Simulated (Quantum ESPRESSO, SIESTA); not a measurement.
## Code comparison for the (001) slab of CoO (cut from a parent of space group no. 225; 8 atoms in the cell)

Self-consistent single point.

```
CELL_PARAMETERS angstrom
      2.97134     0.00000     0.00000
     -2.97134     2.97134     0.00000
      0.00000     0.00000    18.16200
ATOMIC_POSITIONS crystal
  Co 0.00000 0.50000 0.44345
  Co 0.00000 0.00000 0.33036
  Co 0.00000 0.50000 0.66964
  Co 0.00000 0.00000 0.55655
  O  0.00000 0.00000 0.44345
  O  0.00000 0.50000 0.33036
  O  0.00000 0.00000 0.66964
  O  0.00000 0.50000 0.55655
```
Moments meant for the start (each program seeds them in its own way; μB, in the order of the atoms Co Co Co Co O O O O): 3.0 3.0 3.0 3.0 0.0 0.0 0.0 0.0.

All programs got the same cell, k-point mesh and kind of occupations, and the same starting moments (in SIESTA's words: PAO.EnergyShift = 0.005 Ry; MeshCutoff = 400 Ry; OccupationFunction = MP; OccupationMPOrder = 0; Spin = polarized; DM.InitSpin = [1 +3.00, 2 +3.00, 3 +3.00, 4 +3.00, 5 +0.00, 6 +0.00, 7 +0.00, 8 +0.00]); potentials, basis and cutoffs are each program's usual ones.

```json
[
 {"code": "SIESTA", "model": "GGA PBE, numerical atomic orbitals TZP, PseudoDojo PBE standard norm-conserving potentials (rewritten from UPF to PSML)", "largest force (eV/Å)": "0.547", "size of the net moment (μB/atom)": "1.46", "k-points": "25", "cutoff": "grid 400 Ry"},
 {"code": "Quantum ESPRESSO", "model": "PBE, PSlibrary PAW (PBE) pseudopotentials", "largest force (eV/Å)": "0.533", "size of the net moment (μB/atom)": "1.44", "k-points": "10", "cutoff": "55 Ry"}
]
```

Size of the force on each atom (eV/Å): Sizes of forces hide their directions: on Co2 and Co3, the surface cobalt atoms, the two programs' forces point in opposite directions (into the slab in SIESTA, out of it in Quantum ESPRESSO).

```csv
code,Co1,Co2,Co3,Co4,O5,O6,O7,O8
SIESTA,0.338,0.056,0.056,0.338,0.169,0.547,0.547,0.169
Quantum ESPRESSO,0.217,0.114,0.114,0.217,0.111,0.533,0.533,0.111
```

The spread over the programs that give each value: largest force within 0.014 eV/Å; size of the net moment within 0.02 μB/atom.

The starting cell was generated: these elements placed on a structure prototype, without a prior relaxation; it need not be a known phase or ordering of this composition. The slab is cut from that crystal, and its faces are unrelaxed. Its lattice was rescaled in the plane by a random factor within 2.5 % of one. Both runs are ferromagnetic, as started, and use plain PBE without a Hubbard U; bulk CoO is an antiferromagnet, and other orders were not searched systematically. SIESTA's values carry the incompleteness of an atom-centred basis.

Why do the programs differ, and what cannot be compared?

Differences of this kind can come from the potentials, where these differ, and from what each basis and cutoff leave unconverged. The valence holds different numbers of electrons (SIESTA 92, Quantum ESPRESSO 60). The zero of total energies and Fermi levels follows the potentials and each program's conventions, so they are not compared here. SIESTA uses small atom-centred bases, whose incompleteness enters pressures, forces and empty levels differently from a plane-wave cutoff. Site moments depend on each program's spheres or projections; the total moment of the cell does not. The programs reduce the same mesh by symmetry to different extents, which changes the work and not the result.

Left out of this page: unnamed code (with a known weakness of the program); ABINIT (failed or unconverged); GPAW and FLEUR (stopped by limits of time or memory).
